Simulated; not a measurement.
Report: KTaO3 (Pm-3m), uniaxial stress along [001]

Cell and atoms are relaxed with PBEsol to each stress (compression positive); bands and masses by PBEsol with spin-orbit coupling, rigid bands (plane waves, PAW). Strains are changes of length against the unloaded cell.

```cif
data_KO3Ta
_chemical_formula_sum 'K1 Ta1 O3'
_space_group_name_H-M_alt 'P 1'
_space_group_IT_number 1
_cell_length_a 3.98530
_cell_length_b 3.98530
_cell_length_c 3.98530
_cell_angle_alpha 90.000
_cell_angle_beta 90.000
_cell_angle_gamma 90.000
loop_
_space_group_symop_operation_xyz
  'x, y, z'
loop_
_atom_site_label
_atom_site_type_symbol
_atom_site_fract_x
_atom_site_fract_y
_atom_site_fract_z
_atom_site_occupancy
K1 K 0.50000 0.50000 0.50000 1
Ta1 Ta 0.00000 0.00000 0.00000 1
O1 O 0.00000 0.50000 0.00000 1
O2 O 0.50000 0.00000 0.00000 1
O3 O 0.00000 0.00000 0.50000 1
```

```csv
stress (GPa),strain [001] (%),strain [100] (%),gap (eV),mₑ* [001],mₑ* [100],mₕ* [001],mₕ* [100]
-2.00,0.48,-0.07,1.984,0.43,0.46,1.84,2.2
-1.00,0.23,-0.03,1.992,0.44,0.46,1.96,2.1
0,0,0,1.998,0.45,0.45,2.1,2.1
1.00,-0.23,0.03,1.998,0.46,0.45,2.2,2.0
```

[001] is the direction of the load; [010] strains as [100]. Masses are conductivity masses at 300 K in electron masses.

Question: From the two loads next to zero, find the Young modulus and the ratio of transverse to axial strain.

Answer: Between -1.00 and 1.00 GPa the strain along [001] changes by -0.46 % and that along [100] by 0.06 %. The modulus is 2.00/0.0046 = 430 GPa and the ratio of the strains between 0.1 and 0.2 (PBEsol, atoms relaxed): the transverse strains are so small that their rounding to 0.01 % leaves its second decimal open. Along [001] C₁₁ = E(1 − ν)/((1 + ν)(1 − 2ν)) and C₁₂ = C₁₁ν/(1 − ν). C₁₂ is nearly proportional to the ratio, so it needs strains with more digits than these.

Question: How fast does the gap move on either side of zero load?

Answer: Under tension, (1.984 − 1.998) eV over -2.00 GPa = 7 meV/GPa, or about -2.9 eV per unit strain; under compression, (1.998 − 1.998) eV over 1.00 GPa = 0 meV/GPa, or about 0.0 eV per unit strain. The two slopes part by 7 meV/GPa; gaps are resolved to about 0.01 eV, which allows 15 meV/GPa, so these rows don't tell them apart.

Masses are those of dilute carriers in rigid bands with one relaxation time, without polarons. Third decimals of gaps are kept for the arithmetic. Every relaxation keeps the starting phase (space group P4/mmm under this load), so a transition, a distortion that breaks the symmetry or fracture can't show.
